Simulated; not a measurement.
The work function (top / bottom face where they differ) in a series of structures.

Cell A: a slab of Mg (hcp, P6₃/mmc) cut along (0001), 3 atoms, hexagonal cell of 3.20 Å (8.8 Å²), symmetry P-6m2, 5.3 Å thick under 16 Å of vacuum, in-plane vectors held at the crystal's; planes from bottom to top: Mg × 3; all atoms within 0.5 Å of the crystal's sites, so no reconstruction; spin state with PBE: run without spin, k-point mesh 16×16×1.
```
Mg
1.0
    3.19519     0.00000     0.00000
   -1.59760     2.76712     0.00000
    0.00000     0.00000    21.20550
Mg
3
Direct
  0.33333   0.66667   0.37480
  0.66667   0.33333   0.50000
  0.33333   0.66667   0.62520
```

Cell B: a slab of Mg (hcp, P6₃/mmc) cut along (0001), 6 atoms, hexagonal cell of 3.20 Å (8.8 Å²), symmetry P-3m1, 13.1 Å thick under 16 Å of vacuum, in-plane vectors held at the crystal's; planes from bottom to top: Mg × 6; all atoms within 0.5 Å of the crystal's sites, so no reconstruction; spin state with PBE: run without spin, k-point mesh 16×16×1.
```
CELL_PARAMETERS angstrom
      3.19519     0.00000     0.00000
     -1.59760     2.76712     0.00000
      0.00000     0.00000    29.01375
ATOMIC_POSITIONS crystal
  Mg 0.33333 0.66667 0.27503
  Mg 0.66667 0.33333 0.36548
  Mg 0.33333 0.66667 0.45536
  Mg 0.66667 0.33333 0.54464
  Mg 0.33333 0.66667 0.63452
  Mg 0.66667 0.33333 0.72497
```

Cell C: a slab of Mg (hcp, P6₃/mmc) cut along (0001), 9 atoms, hexagonal cell of 3.20 Å (8.8 Å²), symmetry P-6m2, 20.8 Å thick under 16 Å of vacuum, in-plane vectors held at the crystal's; planes from bottom to top: Mg × 9; all atoms within 0.5 Å of the crystal's sites, so no reconstruction; spin state with PBE: run without spin, k-point mesh 16×16×1.
```yaml
crystal:
  lattice:
    - [3.19519, 0.00000, 0.00000]
    - [-1.59760, 2.76712, 0.00000]
    - [0.00000, 0.00000, 36.82200]
  atoms:
    - { symbol: Mg, position: [0.33333, 0.66667, 0.21697] }
    - { symbol: Mg, position: [0.66667, 0.33333, 0.28848] }
    - { symbol: Mg, position: [0.33333, 0.66667, 0.35931] }
    - { symbol: Mg, position: [0.66667, 0.33333, 0.42972] }
    - { symbol: Mg, position: [0.33333, 0.66667, 0.50000] }
    - { symbol: Mg, position: [0.66667, 0.33333, 0.57028] }
    - { symbol: Mg, position: [0.33333, 0.66667, 0.64069] }
    - { symbol: Mg, position: [0.66667, 0.33333, 0.71152] }
    - { symbol: Mg, position: [0.33333, 0.66667, 0.78303] }
```

Cell D: a slab of Mg (hcp, P6₃/mmc) cut along (0001), 10 atoms, hexagonal cell of 3.20 Å (8.8 Å²), symmetry P-3m1, 23.5 Å thick under 16 Å of vacuum, in-plane vectors held at the crystal's; planes from bottom to top: Mg × 10; all atoms within 0.5 Å of the crystal's sites, so no reconstruction; spin state with PBE: run without spin, k-point mesh 16×16×1.
```
CELL_PARAMETERS angstrom
      3.19519     0.00000     0.00000
     -1.59760     2.76712     0.00000
      0.00000     0.00000    39.42475
ATOMIC_POSITIONS crystal
  Mg 0.33333 0.66667 0.20237
  Mg 0.66667 0.33333 0.26923
  Mg 0.33333 0.66667 0.33549
  Mg 0.66667 0.33333 0.40133
  Mg 0.33333 0.66667 0.46712
  Mg 0.66667 0.33333 0.53288
  Mg 0.33333 0.66667 0.59867
  Mg 0.66667 0.33333 0.66451
  Mg 0.33333 0.66667 0.73077
  Mg 0.66667 0.33333 0.79763
```

Computed with an electronic-structure code (plane waves, PAW), the program's default PAW set, cutoff 420 eV. The structures are at rest with PBE, within the held lattices. Neutral cells; Fermi-Dirac smearing of at most 0.10 eV in the solids, energies taken to zero width. No structure search was made; lower ones may exist. Values are for these cell sizes. A dispersion term ran beside these levels; it doesn't touch the electrons. Vacuum level less Fermi level; the slabs are metallic.

Problem. Give the work function (top / bottom face where they differ) (eV) at the level PBE, cell by cell.

Solution. 
| cell | PBE |
|---|---|
| A | 3.78 |
| B | 3.70 |
| C | 3.69 |
| D | 3.70 |

With PBE the top face's value is lowest for C and highest for A.

The program is a code for electronic structure.
